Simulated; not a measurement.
NiSi2 with two functionals, 6 layers

Base system: NiSi$_{2}$ (space group Fm-3m, No. 225; a = 5.4445 Å; non-magnetic). Axes: x, y, z lie along the cube axes.

(Cell as relaxed with PBE.)

Levels (PAW): PBE (420 eV, scalar-relativistic without spin-orbit coupling); r2SCAN (500 eV, no SOC).

Each level relaxes its own structure.

```
base                      PBE    r2SCAN
-------------------  --------  --------
volume per atom      13.45 Å³  13.03 Å³
lattice parameter a   5.445 Å   5.387 Å
band gap                 zero      zero
```

Now apply this change: a free-standing slab of 6 layers (18 atoms, 3 a layer) is cut normal to [111], with 15 Å of vacuum and the in-plane cell held at bulk.

| quantity | PBE | r2SCAN |
|---|---|---|
| excess energy per area of both faces (slab less bulk energy over the cell's area: twice a surface energy) (uncertain by up to 0.2 J/m²) | 2.1 J/m² | ___ |
| shortest interatomic distance | 2.313 Å | ___ |
| band gap | zero | ___ |

Problem. What does r2SCAN give?

Solution. 
- excess energy per area of both faces (slab less bulk energy over the cell's area: twice a surface energy) (uncertain by up to 0.2 J/m²), r2SCAN: 2.3 J/m²
- shortest interatomic distance, r2SCAN: 2.280 Å
- band gap, r2SCAN: zero

PBE's excess energy per area of both faces lies 0.2 J/m² below r2SCAN's; PBE's shortest interatomic distance lies 0.033 Å above r2SCAN's (1.4 %); the two agree on the band gap. Neither level is exact; r2SCAN is the comparison here, not a measurement.

The excess energy carries the mismatch between the slab's and the bulk's meshes. No phonon test of stability was made. Seeded moments were not kept for the base. The final runs are not spin-polarised.
